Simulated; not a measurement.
Input:

```xyz
3
Lattice="3.2317 0.0000 0.0000 -1.6158 2.7987 0.0000 0.0000 0.0000 6.8460" Properties=species:S:1:pos:R:3 pbc="T T T"
Se     1.6158     0.9329     1.7421
W      0.0000     1.8658     3.4230
Se     1.6158     0.9329     5.1038
```

No spin polarisation.

A single point on WSe2 with a change (one layer a cell, next layer not shifted, start P-6m2), its geometry relaxed with PBEsol-D3(BJ).

All numbers come from r2SCAN (PAW, scalar-relativistic without spin-orbit coupling). k-mesh 12×12×5 (Γ-centred); smearing 0.05 eV (Fermi–Dirac).

Problem. What is the computed band gap?

Solution. 1.29 eV.

Problem. What is the computed hole mass?

Solution. 0.65 mₑ along k, 1.5 mₑ across (at A).

Single points use the geometry relaxed with PBEsol-D3(BJ). Spin-orbit coupling, missing from the scalar runs, can matter with W. Masses are band curvatures over ±0.01 Å⁻¹ around the edge. Along k means along the line from Γ to the band edge. Stability against distortions was not tested. The cell was made from WSe2 in the 2H-MoS2 type structure (space group P6_3/mmc, No. 194; layered, stacked along the Cartesian z axis) by this change: the layers are restacked (one layer a cell, next layer not shifted, start P-6m2; a/√3 is a third of the long diagonal of a hexagonal layer's cell, and shifts in brackets are in units of the in-plane vectors) and relaxed.
